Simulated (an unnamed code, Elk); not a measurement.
An unnamed-code input for a self-consistent single point of Zr4BN3 (Pm-3m, 8 atoms in the cell) (DFT, PBEsol, plane waves, PAW files made with PBE):

Unnamed-code input:
```yaml
crystal:
  lattice:
    - [4.658600, 0.000000, 0.000000]
    - [0.000000, 4.658600, 0.000000]
    - [0.000000, 0.000000, 4.658600]
  atoms:
    - { symbol: Zr, position: [0.500000, 0.000000, 0.000000] }
    - { symbol: Zr, position: [0.000000, 0.500000, 0.000000] }
    - { symbol: Zr, position: [0.000000, 0.000000, 0.500000] }
    - { symbol: Zr, position: [0.500000, 0.500000, 0.500000] }
    - { symbol: B, position: [0.000000, 0.000000, 0.000000] }
    - { symbol: N, position: [0.000000, 0.500000, 0.500000] }
    - { symbol: N, position: [0.500000, 0.000000, 0.500000] }
    - { symbol: N, position: [0.500000, 0.500000, 0.000000] }
kpoints:
  mp_grid: { grid: [7, 7, 7] }
hamiltonian:
  xc: pbesol
  pseudopotentials: { paw: { folder: ./paw }, kind: paw }
scf:
  occupations: { method: fermi_dirac, width: 0.1 }
output:
  forces: true
  eigenvalues: true
  stress: true
```

Q: Give the Elk input for the same structure, mesh, smearing and functional.

A: One input that does it (others would too):

```
tasks
  0

xctype
  22

rmtscf
  0.94

swidth
  0.00367493

maxscl
  100

avec
    8.8034781242    0.0000000000    0.0000000000
    0.0000000000    8.8034781242    0.0000000000
    0.0000000000    0.0000000000    8.8034781242

sppath
  'species/'

atoms
  3
  'Zr.in'
  4
  0.5000000000  0.0000000000  0.0000000000    0.0 0.0 0.0
  0.0000000000  0.5000000000  0.0000000000    0.0 0.0 0.0
  0.0000000000  0.0000000000  0.5000000000    0.0 0.0 0.0
  0.5000000000  0.5000000000  0.5000000000    0.0 0.0 0.0
  'B.in'
  1
  0.0000000000  0.0000000000  0.0000000000    0.0 0.0 0.0
  'N.in'
  3
  0.0000000000  0.5000000000  0.5000000000    0.0 0.0 0.0
  0.5000000000  0.0000000000  0.5000000000    0.0 0.0 0.0
  0.5000000000  0.5000000000  0.0000000000    0.0 0.0 0.0

ngridk
  7 7 7
```

Basis, cutoffs, solver keys and any potentials are the target program's own. This input uses DFT, PBEsol, all-electron FP-LAPW, Elk's shipped species files, default APW+lo basis.

The starting cell comes from a database of computed structures (which also holds hypothetical and non-ambient phases and stackings), without a prior relaxation at this level.
